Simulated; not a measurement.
## KF, response to strain

The reference is KF in the rock salt structure (space group Fm-3m, No. 225; a = 5.421 Å). Axes: x, y, z lie along the cube axes.

Strains are applied to the cell and any free atomic positions relax.

Calculations: PBE (plane waves to 420 eV, PAW, no SOC).

Notes on the quantities. energy relative to the base: free energy F.

```
variant                      energy relative to the base  band gap  volume per atom
---------------------------  ---------------------------  --------  ---------------
base                                          0 meV/atom   5.96 eV         19.91 Å³
tensor shear ε_xy = +2.00 %                +1.4 meV/atom   5.94 eV         19.90 Å³
tensor shear ε_xy = +1.14 %                +0.4 meV/atom   5.95 eV         19.91 Å³
tensor shear ε_xy = +0.29 %                 0.0 meV/atom   5.96 eV         19.91 Å³
tensor shear ε_xy = +0.57 %                +0.1 meV/atom   5.95 eV         19.91 Å³
tensor shear ε_xy = +1.71 %                          [?]   5.94 eV         19.90 Å³
tensor shear ε_xy = +0.86 %                +0.2 meV/atom   5.95 eV         19.91 Å³
tensor shear ε_xy = +1.43 %                +0.7 meV/atom   5.94 eV         19.91 Å³
```

Q: What belongs in the blanks?

A: 
- tensor shear ε_xy = +1.71 %, energy relative to the base: +1.0 meV/atom

No phonon test of stability was made.

The program is a code for electronic structure.
